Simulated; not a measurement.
```
Ga7ScO12
1.0
   -0.00174    -6.21007     0.00157
    6.22458    -1.55076    -0.04830
   -1.44709     3.10317     5.81806
Ga Sc O
7 1 12
Direct
  0.17614   0.67823   0.68833
  0.66579   0.68674   0.67793
  0.82541   0.32014   0.31609
  0.33090   0.31829   0.31525
  0.64809   0.81490   0.20133
  0.14600   0.81767   0.20394
  0.35235   0.17877   0.79564
  0.85254   0.19339   0.79837
  0.12834   0.00130   0.74635
  0.61507   0.00623   0.74288
  0.87910   0.99116   0.25611
  0.38084   0.98796   0.25399
  0.80526   0.65766   0.43682
  0.30217   0.65533   0.43528
  0.19804   0.34673   0.57211
  0.68445   0.35490   0.54596
  0.98265   0.33013   0.12987
  0.47094   0.32655   0.10570
  0.02260   0.67112   0.88900
  0.53332   0.66280   0.88904
```

Values marked by level come from PBE (plane waves to 420 eV, PAW); HSE06 (plane waves to 420 eV, PAW). Geometries and values that name no level are of the first. Scalar-relativistic, without spin–orbit coupling; PBE gaps are too small against experiment. Its k-point mesh 4×4×4, Fermi–Dirac width 0.01 eV. HSE06 ran on meshes of its own (3×3×3); its edges and gaps are taken over the mesh and over extra points off it, mostly where PBE has its edges.

Question: Give the composition and order of this alloy cell, and its volume, bond lengths and gap.

Answer: A 20-atom cell of (Ga,Sc)2O3 started in the beta-gallia structure, site fractions Ga 0.875, Sc 0.125, short-range order 0.00 in the first shell of the mixed sites (0 is random, a negative value favours unlike neighbours), space group P1 at the end. The one Sc sits on a tetrahedral site, though Sc favours octahedral sites in this structure, so bonds and gap are those of this arrangement, not of the most stable one.
| Quantity | Value |
|---|---|
| volume per atom | 11.23 Å³ |
| Ga–O bonds | 1.980 Å on average, from 1.849 to 2.181 (36) |
| O–Sc bonds | 1.970 Å on average, from 1.952 to 2.015 (4) |
| PBE gap over the mesh and a search of the zone | 2.29 eV |
| HSE06 gap (3×3×3 mesh and listed points off it) | 4.01 eV |
